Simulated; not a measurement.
**Response to strain in Co**

Take Co in the hcp (Mg type) structure (space group P6_3/mmc, No. 194; a = 2.4936 Å, c = 4.0367 Å; ferromagnetic; relaxed with 0.1 eV smearing) as the base. Axes: x lies along a and z along c of the hexagonal cell.

Strains are applied to the cell and any free atomic positions relax; under biaxial strain the out-of-plane vector relaxes too; under stress the whole cell relaxes.

Computed with PBE/PAW, no SOC, earlier PAW set.

Notes on the quantities. energy relative to the base: free energy F; pressure: mean of the normal stresses, compression positive.

```json
[
 {"change": "base", "space group": "P6_3/mmc (No. 194)", "energy relative to the base": "0 meV/atom", "shortest interatomic distance": "2.479 Å", "pressure": "0.0 GPa"},
 {"change": "biaxial strain +1.91 %, plane normal [001], relaxed out of plane", "space group": "P6_3/mmc (No. 194)", "energy relative to the base": "–", "shortest interatomic distance": "2.478 Å", "pressure": "-5.2 GPa"},
 {"change": "uniaxial strain ε_yy = −2.00 %", "space group": "Cmcm (No. 63)", "energy relative to the base": "[?]", "shortest interatomic distance": "[?]", "pressure": "[?]"},
 {"change": "tensor shear ε_xy = +0.27 %", "space group": "P2_1/m (No. 11)", "energy relative to the base": "+0.1 meV/atom", "shortest interatomic distance": "2.478 Å", "pressure": "0.0 GPa"},
 {"change": "uniaxial stress, 1 GPa compression along x", "space group": "Cmcm (No. 63)", "energy relative to the base": "+0.1 meV/atom", "shortest interatomic distance": "2.479 Å", "pressure": "–"}
]
```

Question: Complete the table.

Answer: 
- uniaxial strain ε_yy = −2.00 %, energy relative to the base: +5.1 meV/atom
- uniaxial strain ε_yy = −2.00 %, shortest interatomic distance: 2.456 Å
- uniaxial strain ε_yy = −2.00 %, pressure: 4.6 GPa

Only ferromagnetic order was run, which is also the order of real hcp cobalt. Stability under load was not tested beyond the relaxation.
